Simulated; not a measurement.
Take ScAl3 in the Cu3Au type structure (space group Pm-3m, No. 221; relaxed with 0.1 eV smearing) as the base.

```yaml
crystal:
  lattice:
    - [4.10667, 0.00000, 0.00000]
    - [0.00000, 4.10667, 0.00000]
    - [0.00000, 0.00000, 4.10667]
  atoms:
    - { symbol: Sc, position: [0.00000, 0.00000, 0.00000] }
    - { symbol: Al, position: [0.00000, 0.50000, 0.50000] }
    - { symbol: Al, position: [0.50000, 0.00000, 0.50000] }
    - { symbol: Al, position: [0.50000, 0.50000, 0.00000] }
```

Cartesian axes are those of the cell as printed.

The values are results of PBE, no spin-orbit coupling, not measurements.

Base values:

The pressure comes out as 0.0 GPa.

One thing is altered: the cell is stretched by 0.60 % along z with no lateral relaxation; the atoms relax in the strained cell.

Estimate the effect on the pressure.

The pressure (mean of the normal stresses, compression positive) goes from zero to -0.5 GPa.

Stability against distortions was not tested. All final runs are without spin polarisation.
